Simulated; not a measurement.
Starting structure for a constructed model of the (100) surface of silicon, top plane replaced by B dimers, 2x1 (bottom of the slab: dihydride, held).

```xyz
20
Lattice="7.7357 0.0000 0.0000 0.0000 3.8679 0.0000 0.0000 0.0000 26.5000" Properties=species:S:1:pos:R:3 pbc="T T T"
Si     1.9339     0.0000     9.1823
Si     5.8018     0.0000     9.1823
Si     1.9339     1.9339    10.5498
Si     5.8018     1.9339    10.5498
Si     0.0000     1.9339    11.9173
Si     3.8679     1.9339    11.9173
Si     0.0000     0.0000    13.2848
Si     3.8679     0.0000    13.2848
Si     1.9339     0.0000    14.6523
Si     5.8018     0.0000    14.6523
Si     1.9339     1.9339    16.0198
Si     5.8018     1.9339    16.0198
Si     0.0000     1.9339    17.3873
Si     3.8679     1.9339    17.3873
B      1.0603     0.0000    18.2651
B      2.8075     0.0000    17.6050
H      3.0709     0.0000     8.2349
H      0.7970     0.0000     8.2349
H      6.9388     0.0000     8.2349
H      4.6648     0.0000     8.2349
```

All values below come from PBE (plane waves to 420 eV, PAW).

Set-up: 20 atoms, 10.0 Å thick at the start with caps and adatoms (thin: gaps and levels are the slab's own); mesh 4x7x1; 0.025 eV smearing; dipole correction on; 8 atoms held, the rest relaxed; symmetry of the start imposed; no spin (no spin-polarised run to compare, though such a face may carry moments), no spin-orbit, no U. Held atoms (counted from 1): 1, 2, 3, 4, 17, 18, 19, 20.

### Question
Which atoms move most when this structure relaxes, how far, and what energy is gained?

### Answer
the energy falls by 1.40 eV. It is one candidate, not shown to be the stable structure of the face. Moves over a fifth of the largest (Å, atoms counted from 1):

```csv
atom,Δx,Δy,Δz
B15,0.00,0.00,-0.54
Si11,0.00,0.00,-0.21
Si12,0.00,0.00,0.19
Si9,0.00,0.00,-0.18
Si13,0.17,0.00,0.04
Si14,-0.16,0.00,0.04
Si10,0.00,0.00,0.14
B16,0.00,0.00,0.12
```

Path of the relaxation:

```csv
step,E − E_final (eV),largest force component (eV/Å)
1,1.396,3.239
2,0.541,1.944
3,0.096,0.855
4,0.005,0.132
5,0.000,0.061
6,0.000,0.003
```
